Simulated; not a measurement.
This input is the reference run, AlAs in the zinc blende structure (space group F-43m, No. 216), computed with PBE, no SOC:

Input:
```yaml
crystal:
  lattice:
    - [0, 2.8642183651, 2.8642183651]
    - [2.8642183651, 0, 2.8642183651]
    - [2.8642183651, 2.8642183651, 0]
  atoms:
    - { symbol: As, position: [0.75, 0.75, 0.75] }
    - { symbol: Al, position: [0, 0, 0] }
basis: { ecutwfc: 420, ecutrho_ratio: 4, xc_grid: 2, fft_grid_basis: typed }
kpoints: { mp_grid: { grid: [10, 10, 10] } }
hamiltonian:
  xc: pbe
  dispersion: none
  pseudopotentials: { kind: paw }
scf: { occupations: { method: fermi_dirac, width: 0.05 }, convergence: { dr2_threshold: 0.0000000002 } }
output: { forces: true, stress: true }
```

Write the input for this change: a free-standing slab of 3 layers (6 atoms, 2 a layer) is cut normal to [110], with 15 Å of vacuum and the in-plane cell held at bulk.


Input:
```yaml
crystal:
  lattice:
    - [4.0506164575, 0, 0]
    - [0, 5.7284367302, 0]
    - [0, 0, 19.0506164575]
  atoms:
    - { symbol: As, position: [0.75, 0.5, 0.3936880477] }
    - { symbol: Al, position: [0.25, 0.25, 0.3936880477] }
    - { symbol: As, position: [1.25, 1, 0.5] }
    - { symbol: Al, position: [0.75, 0.75, 0.5] }
    - { symbol: As, position: [1.75, 1.5, 0.6063119523] }
    - { symbol: Al, position: [1.25, 1.25, 0.6063119523] }
basis: { ecutwfc: 420, ecutrho_ratio: 4, xc_grid: 2, fft_grid_basis: typed }
kpoints: { mp_grid: { grid: [8, 6, 1] } }
hamiltonian:
  xc: pbe
  dispersion: none
  pseudopotentials: { kind: paw }
scf: { occupations: { method: fermi_dirac, width: 0.05 }, convergence: { dr2_threshold: 0.0000000006 } }
relax: { f_tol: 0.01, max_steps: 50 }
output: { forces: true, stress: true }
checkpoint: { write: state.ck, write_every: 1000 }
```
This is the input that was run; other choices of cell and start would serve too.

No phonon test of stability was made.
